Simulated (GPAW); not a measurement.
Band structure of SrP₂Ru₂ (I4/mmm, 5 atoms in the cell).

```xyz
5
Lattice="-2.0153 2.0153 5.6923 2.0153 -2.0153 5.6923 2.0153 2.0153 -5.6923" Properties=species:S:1:pos:R:3 pbc="T T T"
Sr     0.0000     0.0000     0.0000
P      0.0000     0.0000     7.4086
P      0.0000     0.0000     3.9759
Ru     2.0153     0.0000     2.8461
Ru     0.0000     2.0153     2.8461
```

Computed with PBEsol, GPAW PAW datasets PBEsol (made by gpaw-setup) (plane waves; GPAW).

Settings: mode = pw; ecut = 550 eV; xc = PBEsol; kpts = 7 7 7; mesh shift (steps) = 0 0 0; occupations.name = methfessel-paxton; occupations.width = 0.1 eV; occupations.order = 0; nbands = -13; convergence.density = 1e-05 e/electron; symmetry.symmorphic = false; symmetry.tolerance = 0.0005; maxiter = 150; bandpath_npoints = 40.

The starting cell comes from a database of computed structures (which also holds hypothetical and non-ambient phases and stackings), without a prior relaxation at this level. Spin polarisation is off.

Levels in eV from the Fermi level, bands 23 to 30:
```csv
point,23,24,25,26,27,28,29,30
Γ,-0.86,-0.48,-0.09,-0.09,1.01,1.25,2.24,3.21
X,-2.76,-1.05,-0.93,-0.92,-0.90,-0.81,1.45,1.52
Y,-2.72,-1.39,-0.95,-0.78,-0.67,-0.48,1.46,1.55
S,-2.17,-2.08,-1.68,-0.26,1.15,1.53,2.59,2.90
Z,-0.45,0.22,0.22,0.22,0.90,1.25,2.37,3.77
S1,-2.17,-2.08,-1.68,-0.26,1.15,1.53,2.59,2.90
N,-2.40,-2.30,-1.33,-0.99,1.47,1.50,2.23,2.91
P,-2.77,-0.93,-0.93,-0.93,-0.92,-0.90,1.49,1.49
Y1,-2.72,-1.39,-0.95,-0.78,-0.67,-0.48,1.46,1.55
```

Bands cross the Fermi level along this path, so the cell is metallic at this level.
